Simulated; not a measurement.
Start from CuI in the wurtzite structure (space group P6_3mc, No. 186; a = 4.1870 Å, c = 6.8978 Å).

The change: a hydrostatic pressure of 10 GPa.

The values are results of an electronic-structure code, PBEsol, PAW, cutoff 420 eV, scalar-relativistic without spin-orbit coupling, not measurements.

Base, band edges from the VBM (valence, conduction): K -1.43, 3.03; H -1.24, 3.22; M -0.80, 2.55; L -1.32, 2.42; A -0.44, 2.35; Γ 0.00, 1.22 eV.

Q: Give the band edges at the high-symmetry points of the new zone, measured from its valence-band maximum.

A: 
```json
[
 {"point": "Γ", "valence edge (eV)": "0.00", "conduction edge (eV)": "1.65"},
 {"point": "M", "valence edge (eV)": "-1.04", "conduction edge (eV)": "2.38"},
 {"point": "K", "valence edge (eV)": "-1.96", "conduction edge (eV)": "2.47"},
 {"point": "A", "valence edge (eV)": "-0.60", "conduction edge (eV)": "2.62"},
 {"point": "L", "valence edge (eV)": "-1.78", "conduction edge (eV)": "2.29"},
 {"point": "H", "valence edge (eV)": "-1.70", "conduction edge (eV)": "3.19"}
]
```

The gap is 1.65 eV, direct at Γ.

With I present, leaving out spin-orbit coupling can change the band edges. Load acts through the strain it causes; cell and atoms are relaxed under it. No phonon test of stability was made. Tetrahedral semiconductors of this kind turn to denser phases somewhere between about 1 and 50 GPa; those were not computed, so compressed cells here can lie past the real transition. The final runs are not spin-polarised. This is not the structure that CuI has at room temperature and ambient pressure.
